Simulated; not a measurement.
We consider cubic perovskite RbCdF₃, described by r²SCAN (PAW).

Numerical settings: plane-wave cutoff 560 eV, 8×8×8 k mesh, Fermi–Dirac smearing 0.01 eV, scalar-relativistic PAW data made under PBE.

Computed at the level's own relaxed cell.

Task: What does this level give for the pressure derivative B′ of the bulk modulus, bulk modulus and band gap?

Result: 
* **pressure derivative B′ of the bulk modulus**: 4.9
* **bulk modulus**: 65.8 GPa
* **band gap**: 3.96 eV

Note: the relaxation could not lower the start's symmetry, so the cell can be a saddle point above a distorted one.

Spin–orbit coupling is not included.

Static lattice: no zero-point or thermal effects.
